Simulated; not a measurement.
Consider a 16-atom cell of (Al,Ga)As started in the zinc blende structure, site fractions Al 0.500, Ga 0.500, short-range order -0.17 in the first shell of the mixed sites (0 is random, a negative value favours unlike neighbours), space group Ima2 at the end, an ordered arrangement that its symmetry holds. Its relaxed structure:

```yaml
crystal:
  lattice:
    - [0.00015, 5.74074, 5.74086]
    - [5.74074, 0.00015, 5.74086]
    - [5.74089, 5.74089, 0.00000]
  atoms:
    - { symbol: Ga, position: [0.99999, 0.99999, 0.99942] }
    - { symbol: Al, position: [0.99983, 0.99983, 0.50104] }
    - { symbol: Ga, position: [0.00036, 0.50036, 0.99964] }
    - { symbol: Al, position: [0.99968, 0.49968, 0.50032] }
    - { symbol: Ga, position: [0.50036, 0.00036, 0.99964] }
    - { symbol: Al, position: [0.49968, 0.99968, 0.50032] }
    - { symbol: Al, position: [0.49983, 0.49983, 0.99929] }
    - { symbol: Ga, position: [0.49999, 0.49999, 0.50060] }
    - { symbol: As, position: [0.12449, 0.12449, 0.12622] }
    - { symbol: As, position: [0.12544, 0.12544, 0.62367] }
    - { symbol: As, position: [0.12595, 0.62426, 0.12589] }
    - { symbol: As, position: [0.12426, 0.62595, 0.62390] }
    - { symbol: As, position: [0.62426, 0.12595, 0.12589] }
    - { symbol: As, position: [0.62595, 0.12426, 0.62390] }
    - { symbol: As, position: [0.62449, 0.62449, 0.12481] }
    - { symbol: As, position: [0.62544, 0.62544, 0.62545] }
```

The mixing enthalpy is taken against the end members in the zinc blende type, relaxed in the same cell and mesh.

These are PBE (plane waves to 420 eV, PAW) values and carry that method's errors. Scalar-relativistic, without spin–orbit coupling; PBE gaps are too small against experiment. Its k-point mesh 4×4×4, Fermi–Dirac width 0.01 eV.

| end member | weight | volume per atom (Å³) | PBE gap (eV) |
|---|---|---|---|
| AlAs | 0.500 | 23.52 | 1.51 |
| GaAs | 0.500 | 23.70 | 0.16 |

Work out the alloy's volume and bond lengths from the relaxed structure above, and predict its mixing enthalpy and gap.


* **volume per atom**: 23.65 Å³
* **As–Ga bonds**: 2.491 Å on average, from 2.491 to 2.492 (16)
* **Al–As bonds**: 2.481 Å on average, from 2.478 to 2.485 (16)
* **mixing enthalpy per site of the mixed sublattice**: 6 meV
* **departure of the mean lattice parameter from Vegard's line**: under 0.15 %, inside the noise of the relaxations
* **PBE gap over the mesh and listed points off it**: 0.75 eV
